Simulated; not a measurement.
We consider zinc-blende ZnO (metastable phase), described by r²SCAN+rVV10 (PAW).

Run with plane-wave cutoff 560 eV, 12×12×12 k mesh, Fermi–Dirac smearing 0.01 eV, scalar-relativistic PAW data made under PBE.

Energies at three volumes about the minimum:

```tsv
V (Å³/atom)	E − E_lowest (meV/atom)
11.455	2.34
11.689	0.00
11.922	2.17
```

Question: Fit a parabola by hand: where is the minimum, what lattice constant follows, and what is the bulk modulus?

Answer: Slopes: (0.00 − 2.34)/(11.689 − 11.455) = -10.000 and (2.17 − 0.00)/(11.922 − 11.689) = 9.313 meV/Å³. Curvature E″ = 2 × (9.313 − (-10.000))/(11.922 − 11.455) = 82.711 meV/Å⁶. From the middle of the first interval, the slope vanishes at V0 = 11.5720 − (-10.000)/82.711 = 11.693 Å³/atom. B = V0 E″ = 11.693 × 82.711 meV/Å³ × 0.1602 GPa per meV/Å³ = 155 GPa. With 8 atoms in the cube, a = (8 × 11.693)^(1/3) = 4.539 Å. The full Birch–Murnaghan fit to all volumes gives V0 = 11.689 Å³/atom and B0 = 154 GPa.

Note: the relaxation could not lower the start's symmetry, so the cell can be a saddle point above a distorted one.
